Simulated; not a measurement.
Here is the system:

End structure of N on monolayer 1H MoS2, one in a 3x3 cell, started at the site 'top S':

```xyz
28
Lattice="9.5540 0.0000 0.0000 -4.7770 8.2740 0.0000 0.0000 0.0000 22.5000" Properties=species:S:1:pos:R:3 pbc="T T T"
Mo    -0.0151     1.8752    11.2515
Mo    -1.5855     4.6049    11.2493
Mo    -3.1847     7.3185    11.2294
Mo     3.1998     1.8752    11.2515
Mo     1.5923     4.5967    11.2500
Mo    -0.0053     7.3625    11.2551
Mo     6.3693     1.8411    11.2496
Mo     4.7701     4.6049    11.2493
Mo     3.1900     7.3625    11.2551
S      1.5923     0.8792    12.8114
S      0.0009     3.6919    12.8223
S     -1.5948     6.4362    12.8173
S      4.7817     0.9318    12.8172
S      3.1837     3.6919    12.8223
S      1.5923     6.4402    12.8139
S      7.9569     0.9318    12.8172
S      6.3693     3.6841    12.8106
S      4.7795     6.4362    12.8173
S      1.5923     0.9295     9.7205
S     -0.0007     3.6897     9.6764
S     -1.5733     6.4335     9.6755
S      4.7798     0.9262     9.6869
S      3.1853     3.6897     9.6764
S      1.5923     6.4461     9.6960
S      7.9588     0.9262     9.6869
S      6.3693     3.6833     9.6890
S      4.7580     6.4335     9.6755
N      1.5923     0.9398    14.3424
```

Model: 28-atom slab, 2x2x1 mesh, Fermi-Dirac 0.01 eV, dipole correction, single point; on the structure that PBE left under its start's symmetry; spin-polarised, ending with about 1.0 μB a cell; orders that need a larger cell were not tried, no spin-orbit, no U, no dispersion correction. The program's check for a lower electronic state was not made. At the end it is bonded to S. In PBE it is, or lies within 0.03 eV of, the lowest of the starts that converged; the order may differ at this level.

A negative adsorption energy means that the adsorbate is more stable on the surface than in its reference.

Q: What is the computed adsorption energy against ½ N2(g) at the same level (unnamed code with r2SCAN, at the PBE geometry and the start's symmetry)?

A: 3.75 eV

Q: What change of the step from the bottom to the top vacuum level, against the clean slab does r2SCAN, at the PBE geometry and the start's symmetry give?

A: 0.58 eV
